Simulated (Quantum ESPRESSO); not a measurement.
Quantum ESPRESSO run on ZrS₂ (P-3m1, 3 atoms in the cell): relaxation of the atoms.

Method of the run: PBE, PSlibrary ultrasoft (PBE, semicore) pseudopotentials (plane waves; Quantum ESPRESSO 7.5).

The input file:

```fortran
&CONTROL
 calculation = 'relax'
 prefix = 'zrs2'
 outdir = './work'
 pseudo_dir = './'
/
&SYSTEM
 ibrav = 0
 nat = 3
 ntyp = 2
 ecutwfc = 55
 ecutrho = 330
 occupations = 'smearing'
 smearing = 'gaussian'
 degauss = 0.000734986
/
&ELECTRONS
 conv_thr = 1.0d-10
/
&IONS
/
ATOMIC_SPECIES
Zr    91.2240  Zr.pbe-spn-rrkjus_psl.1.0.0.UPF
S     32.0600  S.pbe-n-rrkjus_psl.1.0.0.UPF
ATOMIC_POSITIONS {alat}
Zr    0.0000000000    0.0000000000    0.0000000000
S     0.5000000000    0.2886751346    1.2471885320
S     0.0000000000    0.5773502692    0.3893485332
K_POINTS {automatic}
5 5 3  0 0 0
CELL_PARAMETERS {angstrom}
   3.7179579549     0.0000000000     0.0000000000
  -1.8589789774     3.2198460391     0.0000000000
   0.0000000000     0.0000000000     6.0845760000
```

The program printed (abridged):

```
     Self-consistent Calculation

     iteration #  1     ecut=    55.00 Ry     beta= 0.70

     Threshold (ethr) on eigenvalues was too large:
     Diagonalizing with lowered threshold

     total energy              =    -141.52209217 Ry
     estimated scf accuracy    <       0.22327146 Ry

     iteration #  2     ecut=    55.00 Ry     beta= 0.70

     total energy              =    -141.49079943 Ry
     estimated scf accuracy    <       0.49780636 Ry

     iteration #  3     ecut=    55.00 Ry     beta= 0.70

     total energy              =    -141.60674544 Ry
     estimated scf accuracy    <       0.04589454 Ry

   [... 7 blocks of this kind left out ...]

     iteration # 11     ecut=    55.00 Ry     beta= 0.70

     total energy              =    -141.61293230 Ry
     estimated scf accuracy    <          1.5E-10 Ry

     iteration # 12     ecut=    55.00 Ry     beta= 0.70
     End of self-consistent calculation

     the Fermi energy is     6.5982 ev

!    total energy              =    -141.61293230 Ry
     estimated scf accuracy    <          2.6E-11 Ry
     smearing contrib. (-TS)   =      -0.00000000 Ry
     internal energy E=F+TS    =    -141.61293230 Ry

     convergence has been achieved in  12 iterations

     Forces acting on atoms (cartesian axes, Ry/au):

     atom    1 type  1   force =     0.00000000   -0.00000000    0.00000000
     atom    2 type  2   force =     0.00000000    0.00000000    0.00726526
     atom    3 type  2   force =     0.00000000    0.00000000   -0.00726526

     Total force =     0.010275     Total SCF correction =     0.000015

     BFGS Geometry Optimization
     Energy error            =      1.1E-04 Ry
     Gradient error          =      7.3E-03 Ry/Bohr

   [... lines left out ...]
     the Fermi energy is     6.6479 ev
!    total energy              =    -141.61317278 Ry
     Total force =     0.000007     Total SCF correction =     0.000001
     bfgs converged in   5 scf cycles and   4 bfgs steps
   [... lines left out ...]

     End of BFGS Geometry Optimization

     Final energy             =    -141.6131727753 Ry

     File ./work/zrs2.bfgs deleted, as requested
Begin final coordinates

ATOMIC_POSITIONS (alat)
Zr               0.0000000000       -0.0000000000        0.0000000000
S                0.5000000000        0.2886751346        1.2518911539
S                0.0000000000        0.5773502692        0.3846459113
End final coordinates

   JOB DONE.
```

The run converged. 

Summary of the result:
| Item | Result |
|---|---|
| Free energy E − TS | -1926.7454 eV |
| Top of the valence band (on the code's own zero) | 6.16 eV |
| Gap on the k-point mesh | 1.20 eV |
| Relaxation steps | 4 |

The starting cell comes from a database of computed structures (which also holds hypothetical and non-ambient phases and stackings), without a prior relaxation at this level. Its lattice was rescaled by a random factor within 2.5 % of one. The relaxation keeps the symmetry of its start, so its end need not be a minimum.

Cost on one core of a shared machine: roughly 2 min.
